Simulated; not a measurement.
Input:

```
CELL_PARAMETERS angstrom
      3.26442     0.00000     0.00000
      0.00000     3.26442     0.00000
      1.63221    -1.63221     2.25949
ATOMIC_POSITIONS crystal
  B  0.00000 0.00000 0.00000
  P  0.75000 0.75000 0.50000
```

No spin polarisation.

All numbers come from DFT with PBE, PAW potentials and a 420 eV plane-wave cutoff, no spin-orbit coupling. Γ-centred 12×12×12 mesh, Fermi–Dirac width 0.05 eV.

Predict the space group, valence-band top at Γ and band gap.


- Space group = I-4m2 (No. 119)
- Valence-band top at Γ (three highest levels, from the VBM) = 0.00, -0.20, -0.20 eV
- Band gap = 0.97 eV

The cells carry an imposed strain or load. No phonon test of stability was made. The cell was made from BP in the zinc blende structure (space group F-43m, No. 216) by this change: biaxial strain +1.50 %, plane normal [001], relaxed out of plane.
